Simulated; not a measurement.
Base system: KI in the rock salt structure (space group Fm-3m, No. 225; a = 7.006 Å). Axes: x, y, z lie along the cube axes.

The values are results of PBEsol, PAW, 420 eV (no spin-orbit coupling), not measurements.

Strains are applied to the cell and any free atomic positions relax; under biaxial strain the out-of-plane vector relaxes too.

One change was made to it. Results:

The pressure (mean of the normal stresses, compression positive) falls by 0.514 GPa, from 0.01 GPa to -0.51 GPa; the gap character is still direct at Γ; the energy grows by 6.7 meV/atom.

Problem. Which of these changes matches the shifts?
A. biaxial strain +3.00 %, plane normal [001], relaxed out of plane
B. biaxial strain −1.50 %, plane normal [001], relaxed out of plane
C. biaxial strain +1.00 %, plane normal [001], relaxed out of plane

Solution. A, biaxial strain +3.00 %, plane normal [001], relaxed out of plane. For comparison, the energy relative to the base in the other runs: biaxial strain −1.50 %, plane normal [001], relaxed out of plane gives +2.1 meV/atom; biaxial strain +1.00 %, plane normal [001], relaxed out of plane gives +0.8 meV/atom.

With I present, leaving out spin-orbit coupling can change the band edges. No phonon test of stability was made. Labels are those of the standard path for the cell's own space group.
